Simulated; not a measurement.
Worked example: self-consistent single point of zinc blende AlN, not the stable wurtzite form (2 atoms in the cell; R3m, as one atom is moved off its site) in the unnamed code.

Method of the run: PBEsol, default PAW files made with PBE (plane waves; the unnamed code).

The change in words: lattice scaled by 0.98. Reference geometry:
```yaml
crystal:
  lattice:
    - [0.00000, 2.20095, 2.20095]
    - [2.20095, 0.00000, 2.20095]
    - [2.20095, 2.20095, 0.00000]
  atoms:
    - { symbol: Al, position: [0.00656, 0.00656, 0.00656] }
    - { symbol: N, position: [0.25000, 0.25000, 0.25000] }
```

Reference input (self-consistent single point, DFT, PBEsol, plane waves, default PAW files made with PBE): basis.ecutwfc = 30.9 Ry; kpoints.mp_grid.grid = 10 10 10; hamiltonian.xc = pbesol; hamiltonian.pseudopotentials = {kind: paw} (the program's default PAW files); scf.occupations.method = fermi_dirac; scf.occupations.width = 0.0037 Ry. This run's input differs from it in these lines:

```diff
@@ -2,5 +2,5 @@
   lattice:
-    - [0.00000000, 2.20095000, 2.20095000]
-    - [2.20095000, 0.00000000, 2.20095000]
-    - [2.20095000, 2.20095000, 0.00000000]
+    - [0.00000000, 2.15693100, 2.15693100]
+    - [2.15693100, 0.00000000, 2.15693100]
+    - [2.15693100, 2.15693100, 0.00000000]
   atoms:
```

Output (repeated stretches shortened):

```
SCF iter   1: F=—  HF=-905.872914 eV  |F-HF|=—  |Δ(HF+E_count)|=         —  Δρ=1.01e-2  dr2=2.15e-2  ethr=1.77e-3  ⟨swp⟩=4.6  Hψ=6771  notcnv=0
all-band conjugate gradients solve this SCF's bands
preconditioner: auto → none
SCF iter   2: F=—  HF=-905.867344 eV  |F-HF|=—  |Δ(HF+E_count)|=   5.57e-3  Δρ=4.05e-3  dr2=2.44e-3  ethr=2.68e-4  ⟨swp⟩=2.7  Hψ=2523  notcnv=0
SCF iter   3: F=—  HF=-905.866578 eV  |F-HF|=—  |Δ(HF+E_count)|=   7.67e-4  Δρ=6.38e-4  dr2=3.86e-5  ethr=3.05e-5  ⟨swp⟩=2.5  Hψ=1390  notcnv=0
SCF iter   4: F=—  HF=-905.866594 eV  |F-HF|=—  |Δ(HF+E_count)|=   1.62e-5  Δρ=5.74e-5  dr2=2.20e-7  ethr=4.83e-7  ⟨swp⟩=1.5  Hψ=1053  notcnv=0
iter 5 did not close the SCF: its close was put off for the readings that it lacked (scf_convergence_deferred on its scf_iter line)
SCF iter   5: F=-905.866594 eV  HF=-905.866594 eV  |F-HF|=2.30e-11  |Δ(HF+E_count)|=   1.12e-7  Δρ=5.67e-6  dr2=2.88e-9  ethr=2.75e-9  ⟨swp⟩=2.2  Hψ=1364  notcnv=0
SCF iter   6: F=-905.866594 eV  HF=-905.866594 eV  |F-HF|=2.55e-11  |Δ(HF+E_count)|=  6.13e-10  Δρ=6.58e-7  dr2=5.60e-11  ethr=3.60e-11  ⟨swp⟩=1.5  Hψ=2819  notcnv=0
SCF 1 converged in 6 iterations: F = -905.866594 eV  dr2 = 5.60e-11
Free energy (F): -905.866594 eV
Internal energy: -905.866594 eV  (E = F + TS)
E sigma→0 (E₀):  -905.866594 eV
Fermi energy:    8.948334 eV
--- Forces (eV/Å), atoms counted from 1 ---
  atom   1  Al    -0.51511857    -0.51511857    -0.51511857
  atom   2  N      0.51512243     0.51512243     0.51512243
--- Stress (GPa, compression-positive) ---
        9.969187       2.834178       2.834178
        2.834178       9.969187       2.834178
        2.834178       2.834178       9.969187
  P = ⅓ Tr σ = 9.9692 GPa (99.692 kbar)
  The stress holds the Pulay correction. Without it, at fixed plane waves, as pw.x and ABINIT print it: P = 9.4365 GPa
```

The run converged in 6 iterations. Against the reference run the free energy goes up by 12.7 meV/atom, the pressure goes from -2.90 to 9.97 GPa, the largest force goes from 0.766 to 0.892 eV/Å and the gap on the mesh goes from 3.109 to 3.139 eV.

The starting cell has typed, rounded lattice constants, without a prior relaxation at this level. Its lattice was rescaled by up to half a per cent. One atom was moved a little off its site on purpose. For this run, on top of that: lattice scaled by 0.98. With a pressure of about 10 GPa the cell is away from its equilibrium volume at this level. The unnamed code's pressure includes its estimate of the finite-basis (Pulay) stress. Without the estimate this run gives 9.44 GPa.

Keys are those of the unnamed code.
